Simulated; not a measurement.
Base system: C in the diamond structure (space group Fd-3m, No. 227; a = 3.5538 Å). Axes: x, y, z lie along the cube axes.

Level of theory: DFT with PBEsol, PAW potentials and a 420 eV plane-wave cutoff, no spin-orbit coupling.

One thing is altered: a pure shear with ε_xy = ε_yx = -0.0201; the atoms relax in the strained cell.

Q: Predict the stress tensor and what it implies for the stiffness.

A: Stress of the strained cell less that of the base (GPa, compression positive):
```
   1.08   23.08    0.00
  23.08    1.08    0.00
   0.00    0.00    0.09
```

Then −Δσ/γ with γ = 2ε = -0.0402 gives secant stiffness values (nonlinear terms included at this strain): C66 ≈ 574 GPa.

As a check, the harmonic strain energy −½ V₀ Δσ:ε is 16 meV/atom; the computed energy rise is 16 meV/atom.

No phonon test of stability was made.
